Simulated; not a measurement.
## Smallest direct gap on the k points sampled of YN (rock salt, Fm-3m, No. 225) at several levels of theory

No measured value is used here.

```
level (code)         value (eV)  cell (Å³/atom)
-------------------  ----------  --------------
LDA                ___           14.00
PBE               0.61           14.76
PBEsol            0.45           14.32
PBE-D3(BJ)        0.55           14.43
r²SCAN            0.98           14.67
```

Task: Some entries are withheld; supply them.

Result: 
- LDA, value (eV): 0.37

Computed values are for a static lattice. Spin–orbit coupling is included only where a level's name says +SOC; with heavier elements it mostly lowers gaps and can invert bands.  Each level is taken at its own relaxed cell. Cutoffs differ between the levels. The program's density-functional and Hartree–Fock values are scalar-relativistic unless marked +SOC, with PAW data made under PBE.

The cell was made by putting Y and N on the sites of the HgO type; it is the rock-salt structure, the known phase of YN, in a hexagonal setting with six atoms, three times the primitive cell. Bands fold in this larger cell, so the direct gap given here can be smaller than that of the primitive cell, where fewer transitions count as direct.
